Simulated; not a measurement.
Start from C in the diamond structure (space group Fd-3m, No. 227; a = 3.554 Å).

Modification: a fraction x = 0.333 of the C sites is given to Si, ordered in a cell of 6 atoms (starting symmetry P-3m1) and fully relaxed.

Levels (PAW): PBEsol (420 eV, without spin-orbit coupling); r2SCAN (500 eV, no spin-orbit coupling); HSE06 (420 eV, scalar-relativistic without spin-orbit coupling).

At the geometry relaxed with PBEsol, these levels gave the following band gaps, in shuffled order: (a) 1.65 eV, (b) 1.26 eV, (c) 2.34 eV.

Problem. Match each gap to its level.

Solution. (a) r2SCAN; (b) PBEsol; (c) HSE06.

Single points use the geometry relaxed with PBEsol. The hybrid gap comes from the SCF mesh plus the semilocal run's edge points and a few special points and is an upper bound. These are small ordered cells, not random alloys; other orderings at the same x differ. No phonon test of stability was made.
